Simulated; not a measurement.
**Li: alloy series**

Take Li in the bcc (W type) structure (space group Im-3m, No. 229; a = 3.434 Å) as the base.

The other end (x = 1) is Na in the bcc (W type) structure (space group Im-3m, No. 229): 36.24 Å³/atom, gap zero.

Na replaces a fraction x of Li; each row is one arrangement (x, atoms in the cell, starting space group or random), fully relaxed.

The values are results of PBEsol, PAW, 420 eV (scalar-relativistic without spin-orbit coupling), not measurements.

Notes on the quantities. mixing energy: to 0.01 eV only: unlike meshes or grids.

```json
[
 {"variant": "base", "mixing energy": "–", "volume per atom": "20.25 Å³"},
 {"variant": "x(Na) = 0.25, 4 atoms, Cmmm", "mixing energy": "+0.02 eV/atom", "volume per atom": "24.10 Å³"},
 {"variant": "x(Na) = 0.25, 4 atoms, P2/m", "mixing energy": "+0.02 eV/atom", "volume per atom": "24.17 Å³"},
 {"variant": "x(Na) = 0.333, 3 atoms, I4/mmm", "mixing energy": "+0.03 eV/atom", "volume per atom": "___"},
 {"variant": "x(Na) = 0.5, 4 atoms, P2_1/m", "mixing energy": "+0.05 eV/atom", "volume per atom": "28.15 Å³"},
 {"variant": "x(Na) = 0.75, 4 atoms, R-3m", "mixing energy": "+0.03 eV/atom", "volume per atom": "32.17 Å³"},
 {"variant": "x(Na) = 0.75, 4 atoms, Immm", "mixing energy": "+0.03 eV/atom", "volume per atom": "32.20 Å³"}
]
```

Q: Fill in the withheld entries from the trend.

A: 
- x(Na) = 0.333, 3 atoms, I4/mmm, volume per atom: 25.35 Å³

These are small ordered cells, not random alloys; other orderings at the same x differ. Whether these cells are dynamically stable was not tested. Under x(Na) = 0.25, 4 atoms, Cmmm, x(Na) = 0.25, 4 atoms, P2/m and x(Na) = 0.333, 3 atoms, I4/mmm the cell changed shape so far that it is another structure.
